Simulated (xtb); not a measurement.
xtb 6.7.1, GFN1-xTB: Zn(F)(hfac)(tmeda), 40 atoms. The geometry is a generated start, not checked to be a minimum at this level.

```json
{
 "method": "GFN1-xTB",
 "--acc": "1 (default)",
 "--etemp (K)": "300 (default)",
 "detailed input (--input)": "none: ANC optimiser, Lindh (1995) Hessian, microcycle=20, maxdispl=1.0, hlow=0.01 (default)",
 "basis_functions": "126",
 "valence_electrons": "134"
}
```

Charge 0 and multiplicity 1 are set for this test and not shown to be the ground state.

The structure is relaxed from this start with --opt LEVEL for the levels crude, sloppy, loose, lax, normal, tight, vtight, extreme, once each. Up to the end of the extreme run atoms move by at most 1.9 Å along an axis.

**Question.** Which level is enough to come within 1 meV of the tightest end point?

**Answer.** tight: 94 cycles against 122, ending 0.46 meV above.

```tsv
level	cycles	energy above the extreme run (meV)	gradient norm (eV/Å)
crude	4	120	0.43
sloppy	18	54	0.25
loose	20	50	0.17
lax	30	41	0.12
normal	68	3.2	0.026
tight	94	0.46	0.0043
vtight	122	under 0.01	0.0019
extreme	122	—	0.0019
```
